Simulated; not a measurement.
## SnF₄ (I4/mmm, No. 139): band gap by level of theory

No measured gap is used here.

| level (code) | value (eV) | cell (Å³/atom) |
|---|---|---|
| LDA | 3.35 | 12.36 |
| PBEsol | 3.30 | 13.79 |
| r²SCAN | 4.20 | 13.08 |
| r²SCAN+rVV10 | 4.19 | 12.66 |
| HSE06 | [?] | 13.08 |
| PBE0 | 6.41 | 13.08 |
| G0W0@PBEsol+SOC | [?] | 13.01 |

Q: Fill in the missing entries.

A: 
- HSE06, value (eV): 5.64
- G0W0@PBEsol+SOC, value (eV): 7.01 ± 0.006

Computed values are for a static lattice. Spin–orbit coupling is included only where a level's name says +SOC; with heavier elements it mostly lowers gaps and can invert bands.  A ± on a computed value is a rough bar: the spread of its extrapolation, a floor set from checks against published values, or a statistical error. LDA, PBEsol, r²SCAN, r²SCAN+rVV10, HSE06, PBE0: the gap is read on the k mesh or supercell of the run alone and can be too large. G0W0@PBEsol+SOC: filled d or f shells below the valence bands can shift G0W0 gaps through exchange with them, which wasn't tested here. G0W0@PBEsol+SOC: a quasiparticle level at a band edge is in doubt. Values are at the level's own equilibrium cell; HSE06 at the r²SCAN cell; PBE0 at the r²SCAN cell; G0W0@PBEsol+SOC at the measured cell. K meshes differ between the levels. The program's density-functional and Hartree–Fock values are scalar-relativistic unless marked +SOC, with PAW data made under PBE.
